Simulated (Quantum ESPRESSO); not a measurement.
## A self-consistent single point of ScV₂Ga₄ (I4/mmm, 7 atoms in the cell) with Quantum ESPRESSO

Level of theory: LDA (PW92), PseudoDojo standard norm-conserving (LDA) pseudopotentials (plane waves; Quantum ESPRESSO 7.5).

The input file:

```fortran
&CONTROL
 calculation = 'scf'
 prefix = 'pwscf'
 outdir = './tmp'
 pseudo_dir = './'
 tprnfor = .true.
 tstress = .true.
/
&SYSTEM
 ibrav = 0
 nat = 7
 ntyp = 3
 ecutwfc = 85
 occupations = 'smearing'
 smearing = 'gaussian'
 degauss = 0.0036749
/
&ELECTRONS
 conv_thr = 1.0e-11
 mixing_beta = 0.5
/
ATOMIC_SPECIES
Sc    44.9559  Sc.upf
V     50.9415  V.upf
Ga    69.7230  Ga.upf
ATOMIC_POSITIONS {crystal}
Sc    0.0000000000    0.0000000000    0.0000000000
V     0.7500000000    0.2500000000    0.5000000000
V     0.2500000000    0.7500000000    0.5000000000
Ga    0.3008700000    0.3008700000    0.6017400000
Ga    0.6991300000    0.6991300000    0.3982600000
Ga    0.3008700000    0.6991300000    0.0000000000
Ga    0.6991300000    0.3008700000    0.0000000000
K_POINTS {automatic}
5 5 5  0 0 0
CELL_PARAMETERS {angstrom}
  -3.2271650000     3.2271650000     2.5744150000
   3.2271650000    -3.2271650000     2.5744150000
   3.2271650000     3.2271650000    -2.5744150000
```

Output (repeated stretches shortened):

```
     Message from routine setup:
     using ibrav=0 with symmetry is DISCOURAGED, use correct ibrav instead
     G-vector sticks info
     --------------------
     sticks:   dense  smooth     PW     G-vecs:    dense   smooth      PW
     Sum        2271    2271    637                76605    76605   11295

     bravais-lattice index     =            0
     lattice parameter (alat)  =       9.9020  a.u.
     unit-cell volume          =     723.7315 (a.u.)^3
     number of atoms/cell      =            7
     number of atomic types    =            3
     number of electrons       =        89.00
     number of Kohn-Sham states=           54
     kinetic-energy cutoff     =      85.0000  Ry
     charge density cutoff     =     340.0000  Ry
     scf convergence threshold =      1.0E-11
     mixing beta               =       0.5000
     number of iterations used =            8  plain     mixing
     Exchange-correlation= SLA  PW   NOGX NOGC
                           (   1   4   0   0   0   0   0)

     crystal axes: (cart. coord. in units of alat)
               a(1) = (  -0.615880   0.615880   0.491308 )
               a(2) = (   0.615880  -0.615880   0.491308 )
               a(3) = (   0.615880   0.615880  -0.491308 )

     reciprocal axes: (cart. coord. in units 2 pi/alat)
               b(1) = (  0.000000  0.811846  1.017692 )
               b(2) = (  0.811846  0.000000  1.017692 )
               b(3) = (  0.811846  0.811846  0.000000 )

     ./Sc.upf
     Pseudo is Norm-conserving + core correction, Zval = 11.0
     Using radial grid of 1622 points,  6 beta functions with:

     ./V.upf
     Pseudo is Norm-conserving + core correction, Zval = 13.0
     Using radial grid of 1518 points,  6 beta functions with:

     ./Ga.upf
     Pseudo is Norm-conserving + core correction, Zval = 13.0
     Using radial grid of 1858 points,  6 beta functions with:

     atomic species   valence    mass     pseudopotential
     Sc               11.00    44.95590     Sc( 1.00)
     V                13.00    50.94150     V ( 1.00)
     Ga               13.00    69.72300     Ga( 1.00)

     16 Sym. Ops., with inversion, found

   Cartesian axes

     site n.     atom                  positions (alat units)
         1        Sc     tau(   1) = (   0.0000000   0.0000000   0.0000000  )
         2        V      tau(   2) = (  -0.0000000   0.6158802   0.2456539  )
         3        V      tau(   3) = (   0.6158802  -0.0000000   0.2456539  )
         4        Ga     tau(   4) = (   0.3705997   0.3705997   0.0000000  )
         5        Ga     tau(   5) = (   0.2452804   0.2452804   0.4913077  )
         6        Ga     tau(   6) = (   0.2452804  -0.2452804   0.4913077  )
         7        Ga     tau(   7) = (  -0.2452804   0.2452804   0.4913077  )

     number of k points=    18  Gaussian smearing, width (Ry)=  0.0037
                       cart. coord. in units 2pi/alat
        k(    1) = (   0.0000000   0.0000000   0.0000000), wk =   0.0160000
        k(    2) = (   0.1623693   0.1623693   0.0000000), wk =   0.0640000
        k(    3) = (   0.3247385   0.3247385   0.0000000), wk =   0.0640000
   [... 15 lines left out ...]

     Dense  grid:    76605 G-vectors     FFT dimensions: (  60,  60,  60)

     Initial potential from superposition of free atoms

     starting charge      88.9877, renormalised to      89.0000

     Self-consistent Calculation

     iteration #  1     ecut=    85.00 Ry     beta= 0.50
     Davidson diagonalization with overlap
     ethr =  1.00E-02,  avg # of iterations =  2.1

     Threshold (ethr) on eigenvalues was too large:
     Diagonalizing with lowered threshold

     Davidson diagonalization with overlap
     ethr =  9.62E-04,  avg # of iterations =  1.9

     total energy              =   -1002.49399568 Ry
     estimated scf accuracy    <       0.84604583 Ry

     iteration #  2     ecut=    85.00 Ry     beta= 0.50
     Davidson diagonalization with overlap
     ethr =  9.51E-04,  avg # of iterations =  7.2

     total energy              =   -1001.62746913 Ry
     estimated scf accuracy    <      16.48683047 Ry

     iteration #  3     ecut=    85.00 Ry     beta= 0.50
     Davidson diagonalization with overlap
     ethr =  9.51E-04,  avg # of iterations =  6.2

     total energy              =   -1002.90928364 Ry
     estimated scf accuracy    <       0.23025420 Ry

   [... 11 blocks of this kind left out ...]

     iteration # 15     ecut=    85.00 Ry     beta= 0.50
     Davidson diagonalization with overlap
     ethr =  1.00E-13,  avg # of iterations =  2.7

     total energy              =   -1002.92890541 Ry
     estimated scf accuracy    <          1.1E-11 Ry

     iteration # 16     ecut=    85.00 Ry     beta= 0.50
     Davidson diagonalization with overlap
     ethr =  1.00E-13,  avg # of iterations =  2.1

     End of self-consistent calculation

          k = 0.0000 0.0000 0.0000 (  9647 PWs)   bands (ev):

   -49.3571 -49.2617 -34.8698 -23.7652 -23.5877 -23.5877 -23.5063 -23.5063
   -23.0972 -13.8486 -13.7873 -13.7873  -0.9053  -0.8586  -0.8329  -0.8325
    -0.7587  -0.7587  -0.7362  -0.6744  -0.6619  -0.6619  -0.6515  -0.6515
    -0.6316  -0.5278  -0.5218  -0.5218  -0.5184  -0.4234  -0.4234  -0.3779
     3.3211   7.7758   9.2240   9.2240  11.3126  11.6345  11.6345  12.0389
    12.0389  12.4374  12.7135  13.5420  13.5715  14.6758  14.9543  15.6598
    15.9281  15.9281  16.4867  16.4867  17.2274  17.4758

          k = 0.1624 0.1624 0.0000 (  9583 PWs)   bands (ev):

   -49.3571 -49.2617 -34.8697 -23.7655 -23.5887 -23.5876 -23.5063 -23.5062
   -23.0973 -13.8486 -13.7885 -13.7873  -0.8926  -0.8480  -0.8291  -0.8152
    -0.7720  -0.7544  -0.7315  -0.6900  -0.6660  -0.6629  -0.6494  -0.6424
    -0.6153  -0.5415  -0.5191  -0.5180  -0.5115  -0.4418  -0.4284  -0.3907
     3.6165   7.1098   9.1858   9.3532  11.1944  11.4577  11.6578  11.9261
    12.3773  12.3883  12.7385  13.4241  13.6272  14.6875  15.2173  15.6637
    15.8857  15.9358  16.3406  16.3528  16.8275  17.6481

   [... 16 blocks of this kind left out ...]

     the Fermi energy is    13.9575 ev

!    total energy              =   -1002.92890541 Ry
     estimated scf accuracy    <          1.3E-13 Ry
     smearing contrib. (-TS)   =      -0.00058824 Ry
     internal energy E=F+TS    =   -1002.92831717 Ry

     The total energy is F=E-TS. E is the sum of the following terms:
     one-electron contribution =    -319.94968971 Ry
     hartree contribution      =     230.71062438 Ry
     xc contribution           =    -226.31995847 Ry
     ewald contribution        =    -687.36929337 Ry

     convergence has been achieved in  16 iterations

     Forces acting on atoms (cartesian axes, Ry/au):

     atom    1 type  1   force =     0.00000000    0.00000000    0.00000000
     atom    2 type  2   force =    -0.00000000    0.00000000   -0.00000000
     atom    3 type  2   force =    -0.00000000    0.00000000   -0.00000000
     atom    4 type  3   force =    -0.00244442   -0.00244442   -0.00000000
     atom    5 type  3   force =     0.00244442    0.00244442   -0.00000000
     atom    6 type  3   force =     0.00244442   -0.00244442   -0.00000000
     atom    7 type  3   force =    -0.00244442    0.00244442   -0.00000000

     Total force =     0.006914     Total SCF correction =     0.000000

          total   stress  (Ry/bohr**3)                   (kbar)     P=      -66.38
  -0.00047156   0.00000000   0.00000000          -69.37        0.00        0.00
   0.00000000  -0.00047156   0.00000000            0.00      -69.37        0.00
   0.00000000   0.00000000  -0.00041062            0.00        0.00      -60.40

   JOB DONE.
```

The run converged in 16 iterations.

The starting cell comes from a database of computed structures (which also holds hypothetical and non-ambient phases and stackings), without a prior relaxation at this level. Spin polarisation is off. With a pressure of about -7 GPa the cell is away from its equilibrium volume at this level.

Cost on one core of a shared machine: roughly 3 min.
